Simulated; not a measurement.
HgS: alloy series

Start from HgS in the zinc blende structure (space group F-43m, No. 216).

```
HgS
1.0
    0.00000     2.93799     2.93799
    2.93799     0.00000     2.93799
    2.93799     2.93799     0.00000
S Hg
1 1
Cartesian
  4.40699   4.40699   4.40699
  0.00000   0.00000   0.00000
```

The other end (x = 1) is AuS in the zinc blende structure (space group F-43m, No. 216; a hypothetical phase, not in the database extracts checked): 21.53 Å³/atom, gap zero; this end may not be an ambient phase.

Au replaces a fraction x of Hg; each row is one arrangement (x, atoms in the cell, starting space group or random), fully relaxed.

The values are results of plane-wave PAW DFT at the PBEsol level (unnamed code 420 eV), no SOC, earlier PAW set, not measurements.

Notes on the quantities. mixing energy: to 0.01 eV only: unlike meshes or grids; against an end that may be hypothetical; deviation of the volume from the linear: Vegard-type) interpolation.

```tsv
variant	mixing energy	density	deviation of the volume from the linear	shortest interatomic distance
base	–	7.62 g/cm³	–	2.544 Å
x(Au) = 0.25, 8 atoms, Cm	+0.02 eV/atom	7.93 g/cm³	-0.5 %	2.399 Å
x(Au) = 0.333, 6 atoms, P3m1	+0.02 eV/atom	8.04 g/cm³	-0.8 %	2.426 Å
x(Au) = 0.5, 4 atoms, P-4m2	+0.03 eV/atom	8.21 g/cm³	-0.5 %	2.418 Å
x(Au) = 0.5, 4 atoms, R3m	+0.02 eV/atom	8.25 g/cm³	___	___
```

Fill in the withheld entries from the trend.


- x(Au) = 0.5, 4 atoms, R3m, deviation of the volume from the linear: -0.9 %
- x(Au) = 0.5, 4 atoms, R3m, shortest interatomic distance: 2.417 Å

These are small ordered cells, not random alloys; other orderings at the same x differ. With Hg present, leaving out spin-orbit coupling can change the band edges. Stability against distortions was not tested. All final runs are without spin polarisation. An odd electron count without spin: Hg3AuS4, AuS, Hg2AuS3 and HgAuS2. The zero or small gap of HgS can change with the level of theory.
